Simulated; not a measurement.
# Relaxation of the atoms of Hf (P6_3/mmc, 2 atoms in the cell) at several settings

```
CELL_PARAMETERS angstrom
      3.16205     0.00000     0.00000
     -1.58103     2.73842     0.00000
      0.00000     0.00000     4.99711
ATOMIC_POSITIONS crystal
  Hf 0.33333 0.66667 0.25000
  Hf 0.66667 0.33333 0.75000
```

Base: PBE. Its settings: basis.ecutwfc = 420 eV; kpoints.mp_grid.grid = 12 12 7; hamiltonian.xc = pbe; hamiltonian.pseudopotentials = {kind: paw} (the program's default PAW files); scf.occupations.method = methfessel_paxton; scf.occupations.width = 0.136 eV. Starting volume 21.64 Å³ per atom.

Each line gives the change from the base single point and the result:

- atoms moved at random; relax: default → atoms; relax.f_tol: default → 0.005 eV/Å: pressure 4.76 GPa; largest force (vector length) 0.002 eV/Å; relaxation steps 4; free energy against the base single point 0.0 meV/atom.
- atoms moved at random; relax: default → atoms; relax.f_tol: default → 0.1 eV/Å: pressure 4.77 GPa; largest force (vector length) 0.088 eV/Å; relaxation steps 2; free energy against the base single point 0.7 meV/atom.
- atoms moved at random; scf.convergence.dr2_threshold: default (1e-07 eV) → 0.001 eV; relax: default → atoms; relax.f_tol: default → 0.03 eV/Å: pressure 4.76 GPa; largest force (vector length) 0.007 eV/Å; relaxation steps 3; free energy against the base single point 0.0 meV/atom.

The starting cell comes from a database of computed structures (which also holds hypothetical and non-ambient phases and stackings), without a prior relaxation at this level. Its lattice was rescaled by a random factor within 2.5 % of one. The program's pressure includes its estimate of the finite-basis (Pulay) stress.

Keys are those of the program.
